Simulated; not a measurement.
## Defect calculation: Co_B in zinc-blende BP

Method: PBE, PAW (plane waves to 420 eV). The supercell holds 64 host sites (2×2×2 repeats of the unit cell), with a 2×2×2 shifted k-point sampling for the final energies. Site at the start: the B site. Finite-size correction: monopole term and site-potential alignment. Dielectric constants: PBE linear response of the host. Host gap at this level: 1.25 eV. A cell of this size leaves errors of a few tenths of an eV. The semilocal functional narrows the gap, so deep levels can fall outside it. Spin–orbit coupling is left out, and no Hubbard U is applied to the open shells. Each state is the lowest found from its start. The neutral defect was started only at 0 and 4 μB; a state with 2 μB, which its partly filled level suggests, wasn't tried and may lie lower, so its formation energies are upper estimates in this respect.

Formation energies E_f are given with the Fermi level at the valence-band maximum. Chemical conditions: B-rich (Δμ(B) = -0.24 eV, Δμ(Co) = -0.59 eV, bounded by B12P2 (R-3m), B6P (R-3m), CoP (Pnma); only phases computed here count, gases as isolated molecules at 0 K); P-rich (Δμ(B) = -0.86 eV, Δμ(Co) = -2.15 eV, bounded by CoP3 (Im-3); only phases computed here count, gases as isolated molecules at 0 K). Reference phases: B: alpha boron, Co: hcp Co, ferromagnetic.

```tsv
charge	moment (μB)	largest move off a lattice site (Å)	image correction with alignment (eV)	E_f, B-rich (eV)	E_f, P-rich (eV)	above the lowest spin state (eV)
+1†	1.0	0.15	0.33	–	–	0.00
+1†	1.0	0.15	0.33	–	–	0.00
0†	not spin-polarised	0.13	0.00	2.70	3.64	0.00
0†	0.0	0.13	0.00	2.70	3.64	0.00
−1†	1.0	0.16	0.05	–	–	0.00
−1†	1.0	0.16	0.05	–	–	0.00
−2†	2.0	0.12	0.47	–	–	0.00
−2†	not spin-polarised	0.21	0.47	–	–	0.16
```

† Not settled in this cell, so no level is given: charge +1: a level filled in part; charge 0: a level filled in part; charge −1: a level filled in part; charge −2: a level filled in part, carriers not clearly localised, level within 0.1 eV of a band edge or past it.

Starting moments that weren't kept: charge +1 began with 5 μB and ended with 1.0; charge 0 began with 4 μB and ended with 0.0; charge −1 began with 3 μB and ended with 1.0.

Flagged in the runs: a doubtful potential alignment.
